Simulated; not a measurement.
An input (PBEsol, PAW, 420 eV (no spin-orbit coupling)):

Input:
```yaml
crystal:
  lattice:
    - [4.5182568415, -0.0123125691, 0.0269052436]
    - [-2.2697914184, 4.0039905454, 0.0276196654]
    - [0.043957716, 0.0774847875, 7.4132080348]
  atoms:
    - { symbol: Ag, position: [0.6666666667, 0.3333333333, 0.0001684504] }
    - { symbol: Ag, position: [0.3333333333, 0.6666666667, 0.5001684504] }
    - { symbol: I, position: [0.6666666667, 0.3333333333, 0.6250315496] }
    - { symbol: I, position: [0.3333333333, 0.6666666667, 0.1250315496] }
basis: { ecutwfc: 420, ecutrho_ratio: 4, xc_grid: 2, fft_grid_basis: typed }
kpoints: { mp_grid: { grid: [8, 8, 5] } }
hamiltonian:
  xc: pbesol
  dispersion: none
  pseudopotentials: { kind: paw }
scf: { occupations: { method: fermi_dirac, width: 0.05 }, convergence: { dr2_threshold: 0.0000000004 } }
relax: { f_tol: 0.005, max_steps: 50 }
output: { forces: true, stress: true }
checkpoint: { write: state.ck, write_every: 1000 }
```

### Question
Which symmetry and how many k-points will the program report, and about how many plane waves at Γ?

### Answer
Space group P1 (ITA 1) with 1 operations, k-points 162 of 320, and 2635 plane waves at Γ.

The cells carry an imposed strain or load. No phonon test of stability was made. The cell was made from AgI in the wurtzite structure (space group P6_3mc, No. 186) by this change: strain tensor (xx, yy, zz, yz, xz, xy) = (−0.92, +1.23, −0.50, +1.04, +0.59, −0.27) %.
